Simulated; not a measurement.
## A computed series for ZrS2: response to strain

Consider ZrS2 in the CdI2 type structure (space group P-3m1, No. 164; a = 3.635 Å, c = 5.720 Å; layered, stacked along the Cartesian z axis). Axes: x lies along a and z along c of the hexagonal cell.

Strains are applied to the cell and any free atomic positions relax.

Level of theory: PBE-D3(BJ) (PAW, spin-orbit coupling left out).

| change | gap character | band gap | smallest direct gap |
|---|---|---|---|
| base | – | 0.66 eV | 1.41 eV |
| uniaxial strain ε_xx = −2.50 % | indirect, Γ → M₂ | 0.49 eV | 1.35 eV |
| uniaxial strain ε_xx = −2.00 % | indirect, Γ → M₂ | (withheld) | 1.37 eV |
| uniaxial strain ε_xx = −1.50 % | indirect, Γ → M₂ | 0.56 eV | 1.38 eV |
| uniaxial strain ε_xx = −1.00 % | indirect, Γ → M₂ | 0.59 eV | 1.39 eV |
| uniaxial strain ε_xx = −0.50 % | indirect, Γ → M₂ | 0.63 eV | 1.40 eV |
| uniaxial strain ε_xx = +1.00 % | indirect, Γ → L₂ | 0.69 eV | 1.35 eV |
| uniaxial strain ε_xx = +1.50 % | indirect, Γ → L₂ | 0.70 eV | (withheld) |
| uniaxial strain ε_xx = +2.00 % | indirect, Γ → L₂ | 0.72 eV | (withheld) |
| uniaxial strain ε_xx = +2.50 % | indirect, Γ → L₂ | 0.73 eV | 1.27 eV |

Problem. Some entries are withheld; estimate them.

Solution. 
- uniaxial strain ε_xx = −2.00 %, band gap: 0.53 eV
- uniaxial strain ε_xx = +1.50 %, smallest direct gap: 1.33 eV
- uniaxial strain ε_xx = +2.00 %, smallest direct gap: 1.30 eV

Stability against distortions was not tested. Labels are those of the standard path for the cell's own space group.
